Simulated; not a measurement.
fcc Yb, treated with r²SCAN (PAW).

Settings: plane-wave cutoff 600 eV, 16×16×16 k mesh, Fermi–Dirac smearing 0.1 eV, finite displacements, force constants from a 4×4×4 q mesh, no spin polarisation, scalar-relativistic PAW data made under PBE.

Computed at the level's own relaxed cell. Harmonic vibrational thermodynamics at fixed volume:

```tsv
T (K)	S_vib (J/K per mol of atoms)	C_V (J/K per mol of atoms)	F_vib (eV/atom)
0	0.00	0.00	0.0118
100	29.79	23.13	-0.0031
200	46.38	24.46	-0.0435
600	73.56	24.87	-0.3021
700	77.39	24.89	-0.3803
900	83.65	24.90	-0.5475
1000	86.27	24.91	-0.6356
```

The crystal is taken as a harmonic solid at every temperature: melting, phase changes and thermal expansion are not seen, nor the electrons' share in a metal.
